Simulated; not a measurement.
```yaml
crystal:
  lattice:
    - [2.54920, 0.00000, 0.00000]
    - [0.00000, 3.60512, 0.00000]
    - [0.00000, 0.00000, 17.54920]
  atoms:
    - { symbol: N, position: [0.75000, 0.47438, 0.42563] }
    - { symbol: B, position: [0.25000, 0.29005, 0.43715] }
    - { symbol: N, position: [0.25000, 0.98108, 0.50000] }
    - { symbol: B, position: [0.75000, 0.74006, 0.50000] }
    - { symbol: N, position: [0.75000, 0.47438, 0.57437] }
    - { symbol: B, position: [0.25000, 0.29005, 0.56285] }
```

No spin polarisation.

Level of theory: PBEsol (PAW, no SOC), earlier PAW set. Γ-centred 13×9×1 mesh, Fermi–Dirac width 0.05 eV. The cell is a slab with vacuum along z.

Problem. What smallest direct gap does the calculation give?

Solution. 0.59 eV.

Problem. What is the computed gap character?

Solution. Indirect, Z → X.

Problem. Estimate the band gap.

Solution. 0.39 eV.

No phonon test of stability was made. The cell was made from BN in the zinc blende structure (space group F-43m, No. 216) by this change: a free-standing slab of 3 layers (6 atoms, 2 a layer) is cut normal to [110], with 15 Å of vacuum and the in-plane cell held at bulk.
